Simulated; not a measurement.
**Alloy series in MoP**

Take MoP (space group P-6m2, No. 187) as the base.

```xyz
2
Lattice="3.2063 0.0000 0.0000 -1.6031 2.7767 0.0000 0.0000 0.0000 3.1738" Properties=species:S:1:pos:R:3 pbc="T T T"
Mo     0.0000     0.0000     0.0000
P      1.6031     0.9256     1.5869
```

The other end (x = 1) is ZrP (space group P-6m2, No. 187; a hypothetical phase, not in the database extracts checked): 18.39 Å³/atom, gap zero; this end may not be an ambient phase.

Zr replaces a fraction x of Mo; each row is one arrangement (x, atoms in the cell, starting space group or random), fully relaxed.

Method: PBEsol, PAW, 420 eV (no spin-orbit coupling).

Notes on the quantities. mixing energy: to 0.01 eV only: unlike meshes or grids; against an end that may be hypothetical.

```csv
variant,mixing energy,volume per atom
base,–,14.13 Å³
"x(Zr) = 0.25, 8 atoms, C2",+0.02 eV/atom,14.98 Å³
"x(Zr) = 0.25, 8 atoms, Pmm2",+0.01 eV/atom,14.98 Å³
"x(Zr) = 0.25, 8 atoms, Amm2",+0.01 eV/atom,(withheld)
"x(Zr) = 0.333, 6 atoms, Cm",+0.01 eV/atom,(withheld)
"x(Zr) = 0.667, 6 atoms, R32",+0.01 eV/atom,(withheld)
"x(Zr) = 0.75, 8 atoms, P-6m2",+0.01 eV/atom,17.09 Å³
"x(Zr) = 0.75, 8 atoms, Cmm2",+0.01 eV/atom,17.14 Å³
```

### Question
Complete the table.

### Answer

- x(Zr) = 0.25, 8 atoms, Amm2, volume per atom: 15.00 Å³
- x(Zr) = 0.333, 6 atoms, Cm, volume per atom: 15.32 Å³
- x(Zr) = 0.667, 6 atoms, R32, volume per atom: 16.71 Å³

These are small ordered cells, not random alloys; other orderings at the same x differ. Whether these cells are dynamically stable was not tested. All final runs are without spin polarisation. An odd electron count without spin: MoP, ZrP, ZrMo2P3 and Zr2MoP3. ZrP and Zr3MoP4 have a high density of states at the Fermi level and may be magnetic at this level.
